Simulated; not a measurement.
A bare Li wire along [110], 9 atoms a period, stretched and compressed along its axis from its relaxed period of 3.279 Å, atoms relaxed at each length.

Level of theory: PBE (plane waves to 420 eV, PAW). Mesh 1×1×14. No spin polarisation. One-dimensional cell, images about 11 Å apart. An idealised model, cut from the bulk lattice. Symmetry and one short period hold its shape; lower forms weren't sought. Buckling under compression is shut out by symmetry and the short period. Energies are free energies at a Fermi–Dirac width of 0.05 eV, from the unstrained cell.

```tsv
strain (%)	energy (meV a period)	axial force (nN)
-3.0	+17	-0.62
-1.5	+4	-0.29
0.0	0	-0.01
+1.5	+3	+0.24
+3.0	+13	+0.41
+6.0	+42	+0.51
```
